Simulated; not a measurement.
What 1 layer does to SnO

Take SnO (space group Cmce, No. 64; a = 4.509 Å, b = 5.163 Å, c = 12.144 Å; a layered crystal, not the common tetragonal form of SnO) as the base.

It is then changed as follows: a free-standing slab of 1 layer (4 atoms, 4 a layer) is cut normal to the stacking axis, with 15 Å of vacuum and the in-plane cell relaxed.

Method: r2SCAN+rVV10, no spin-orbit coupling. k-mesh 10×10×1 (Γ-centred); smearing 0.05 eV (Fermi–Dirac), for the changed cell.

| quantity | base | changed | shift |
|---|---|---|---|
| layer's space group (with vacuum) | – | C2/m (No. 12) | – |
| shortest interatomic distance | 213.6 pm | 213.0 pm | -0.6 pm |
| band gap | 1.64 eV | 2.51 eV | +0.865 eV |
| gap character | – | indirect, Γ–C (75 % along) → Γ–V₂ (92 % along) | – |
| smallest direct gap | 2.05 eV | 2.76 eV | +0.71 eV |
| excess energy per area of both faces (slab less bulk energy over the cell's area: twice a surface energy) | – | 0.39 J/m² | – |
| thickness between the outermost nuclei | – | 2.77 Å | – |
| length of the primitive cell's two equal in-plane vectors | 342.7 pm | 343.2 pm | +0.5 pm |

Slab and bulk share the 10×10 in-plane k-mesh; the bulk has 3 points along the stacking axis. No phonon test of stability was made. k-point labels follow each cell's own Brillouin zone.
